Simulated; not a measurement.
Results of G0W0@PBEsol (plane waves, hard PAW, contour deformation) for cubic perovskite KMgF3.

The cell has the measured lattice parameters. Conventional cell: a = 3.9897 Å, b = 3.9897 Å, c = 3.9897 Å, α = 90.00°, β = 90.00°, γ = 90.00°.

The quasiparticle gap at Γ at a fixed k mesh 4×4×4:

| response cutoff | value (eV) |
|---|---|
| 150 eV, 487 empty bands | 11.610 |
| 200 eV, 749 empty bands | 11.751 |
| 250 eV, 1047 empty bands | 11.847 |
| 300 eV, 1377 empty bands | 11.915 |

Taking the value to converge with the response cutoff E as E^(−3/2), extrapolate from the last two rows.

With y = y∞ + c/w and weights w = 3953 and 5196 for the last two rows, y∞ = (w2 y2 − w1 y1)/(w2 − w1) = (5196 × 11.915 − 3953 × 11.847)/1243 = 12.131 eV, which lies 0.216 beyond the last row. Successive pairs of rows give 12.012, 12.088, 12.131. The limit also hangs on the law assumed, so its last digits aren't firm.

The other settings are not extrapolated, so this is the limit in one setting alone.

The smallest gap on this mesh, at the 300 eV response cutoff, is 11.59 eV. It is indirect, from the valence band top at R to the conduction band bottom at Γ.

The program is a code for electronic structure.
